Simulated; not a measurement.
Hypothetical P6_3mc GeSe: thickness series

Base system: GeSe (space group P6_3mc, No. 186; a = 4.710 Å, c = 5.685 Å; a hypothetical phase, not in the database extracts checked). Axes: x lies along a and z along c of the hexagonal cell.

Free-standing slabs (4 atom(s) a layer) normal to the y axis with 15 Å of vacuum; in-plane cell held at bulk.

Calculations: DFT with PBEsol, PAW potentials and a 420 eV plane-wave cutoff, no spin-orbit coupling.

Notes on the quantities. excess energy per area of both faces: slab less bulk energy over the cell's area: twice a surface energy; uncertain by up to 0.05 J/m².

```tsv
case	excess energy per area of both faces	smallest direct gap	change of the spacing d12 from its bulk value of 1.360 Å	gap character
base	–	0.89 eV	–	–
1 layer	–	___	–	indirect, Γ–X (75 % along) → Z
2 layers	0.34 J/m²	1.28 eV	-7.4 %	indirect, X → Z
3 layers	0.33 J/m²	___	-7.0 %	indirect, near X → Z
4 layers	0.34 J/m²	___	-7.0 %	indirect, X → Z
```

Question: What belongs in the blanks?

Answer: 
- 1 layer, smallest direct gap: 1.59 eV
- 3 layers, smallest direct gap: 1.17 eV
- 4 layers, smallest direct gap: 1.07 eV

Slab and bulk use different k-meshes, which limits the precision of the excess energy. No phonon test of stability was made. k-point labels follow each cell's own Brillouin zone.
